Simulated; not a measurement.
Effect of tensor shear ε_xz = +0.29 % on Lu

Base system: Lu in the hcp (Mg type) structure (space group P6_3/mmc, No. 194; a = 3.506 Å, c = 5.482 Å; relaxed with 0.1 eV smearing). Axes: x lies along a and z along c of the hexagonal cell.

Modification: tensor shear ε_xz = +0.29 % (engineering shear γ = 0.0058), atoms relaxed at fixed cell.

Computed with an electronic-structure code, PBE, PAW, cutoff 420 eV, no spin-orbit coupling. k-mesh 19×19×11 (Γ-centred); smearing 0.1 eV (Fermi–Dirac).

- Volume per atom: 29.18 Å³ (base 29.18 Å³)
- Space group: C2/c (No. 15) (base P6_3/mmc (No. 194))
- Energy relative to the base (free energy F): +0.1 meV/atom
- Pressure (mean of the normal stresses, compression positive): 0.0 GPa (base 0.0 GPa)
- Band gap: zero (base zero)
- Stress (xx, yy, zz, yz, xz, xy; compression positive): (0.0, 0.0, 0.0, 0.0, -0.2, 0.0) GPa

The cells carry an imposed strain or load. Stability against distortions was not tested.
